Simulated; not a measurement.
A set of related cells and their work function (top / bottom face where they differ).

Cell A: a slab of Ru (hcp, P6₃/mmc) cut along (0001), 18 atoms, hexagonal cell of 4.71 Å (19.2 Å²), symmetry P-3m1, 10.6 Å thick under 16 Å of vacuum, in-plane vectors held at the crystal's; planes from bottom to top: Ru3 × 6; all atoms within 0.5 Å of the crystal's sites, so no reconstruction; spin state with PBE: run without spin, k-point mesh 11×11×1.
```
Ru
1.0
    4.71453     0.00000     0.00000
    2.35727     4.08290     0.00000
    0.00000     0.00000    26.78787
Ru
18
Direct
  0.00000   0.33333   0.30240
  0.00000   0.00000   0.37929
  0.00000   0.33333   0.45952
  0.00000   0.00000   0.54048
  0.00000   0.33333   0.62071
  0.00000   0.00000   0.69760
  0.33333   0.66667   0.30240
  0.33333   0.33333   0.37929
  0.33333   0.66667   0.45952
  0.33333   0.33333   0.54048
  0.33333   0.66667   0.62071
  0.33333   0.33333   0.69760
  0.66667   0.00000   0.30240
  0.66667   0.66667   0.37929
  0.66667   0.00000   0.45952
  0.66667   0.66667   0.54048
  0.66667   0.00000   0.62071
  0.66667   0.66667   0.69760
```

Cell B: a slab of Ru (hcp, P6₃/mmc) cut along (0001), 20 atoms, hexagonal cell of 4.71 Å (19.2 Å²), symmetry P31m, 13.8 Å thick under 16 Å of vacuum, in-plane vectors held at the crystal's; planes from bottom to top: Ru3 × 6 | N × 2; added, foreign or displaced atoms, above the top plane: N2 bound through N to 1 Ru at 1.98 Å; spin state with PBE: run without spin, k-point mesh 11×11×1.
```
Ru9N
1.0
    4.71453     0.00000     0.00000
    2.35727     4.08290     0.00000
    0.00000     0.00000    29.93585
Ru N
18 2
Direct
  0.00003   0.33333   0.27055
  0.00000   0.00000   0.33917
  0.00039   0.33333   0.41120
  0.00000   0.00000   0.48323
  0.99737   0.33333   0.55528
  0.00000   0.00000   0.62327
  0.33333   0.66664   0.27055
  0.33333   0.33333   0.33967
  0.33333   0.66628   0.41120
  0.33333   0.33333   0.48415
  0.33333   0.66929   0.55528
  0.33333   0.33333   0.62854
  0.66664   0.00003   0.27055
  0.66667   0.66667   0.33917
  0.66628   0.00039   0.41120
  0.66667   0.66667   0.48323
  0.66929   0.99737   0.55528
  0.66667   0.66667   0.62327
  0.33333   0.33333   0.69457
  0.33333   0.33333   0.73204
```

Cell C: a slab of Ru (hcp, P6₃/mmc) cut along (0001), 20 atoms, hexagonal cell of 4.71 Å (19.2 Å²), symmetry P31m, 13.8 Å thick under 16 Å of vacuum, in-plane vectors held at the crystal's; planes from bottom to top: Ru3 × 6 | C | O; added, foreign or displaced atoms, above the top plane: CO bound through C to 1 Ru at 1.89 Å; spin state with PBE: run without spin, k-point mesh 11×11×1.
```xyz
20
Lattice="4.7145 0.0000 0.0000 2.3573 4.0829 0.0000 0.0000 0.0000 29.8652" Properties=species:S:1:pos:R:3 pbc="T T T"
Ru     0.7859     1.3610     8.0958
Ru     0.0000     0.0000    10.1501
Ru     0.7878     1.3610    12.3090
Ru     0.0000     0.0000    14.4598
Ru     0.7632     1.3610    16.6166
Ru     0.0000     0.0000    18.6686
Ru     3.1429     2.7218     8.0958
Ru     2.3573     1.3610    10.1672
Ru     3.1420     2.7202    12.3090
Ru     2.3573     1.3610    14.5009
Ru     3.1543     2.7415    16.6166
Ru     2.3573     1.3610    18.8105
Ru     5.5002     4.0831     8.0958
Ru     4.7145     2.7219    10.1501
Ru     5.4993     4.0847    12.3090
Ru     4.7145     2.7219    14.4598
Ru     5.5116     4.0633    16.6166
Ru     4.7145     2.7219    18.6686
C      2.3573     1.3610    20.7015
O      2.3573     1.3610    21.8599
```

All numbers come from an electronic-structure code, plane waves with PAW, the program's default PAW set, cutoff 420 eV, 500 eV for r2SCAN. The structures are at rest with PBE, within the held lattices; other levels are single points on them. Neutral cells; Fermi-Dirac smearing of at most 0.10 eV in the solids, energies taken to zero width. The lattices are those relaxed with PBE, so at other levels the solids can be strained, which adds to the spread. Larger cells are relaxed from a start prepared with the learned potential CHGNet till forces fall under 0.03 eV/Å, which some starts already meet. Cells are local rest points, mostly with their start's symmetry. No Hubbard U is applied. Values are for these cell sizes. The runs are scalar-relativistic, without spin-orbit coupling. A dispersion term ran beside these levels; it doesn't touch the electrons. Vacuum level less Fermi level; the slabs are metallic.

**Question.** Give the work function (top / bottom face where they differ) (eV) at the level r2SCAN, cell by cell.

**Answer.** 
```tsv
system	r2SCAN
A	5.00
B	5.32 / 5.00
C	5.99 / 5.00
```

With r2SCAN the top face's value is lowest for A and highest for C.

**Question.** How do the other levels compare?

**Answer.** 
```json
[
 {"system": "A", "PBE": "4.99"},
 {"system": "B", "PBE": "5.35 / 4.99"},
 {"system": "C", "PBE": "5.89 / 4.99"}
]
```

With PBE the top face's value is lowest for A and highest for C.
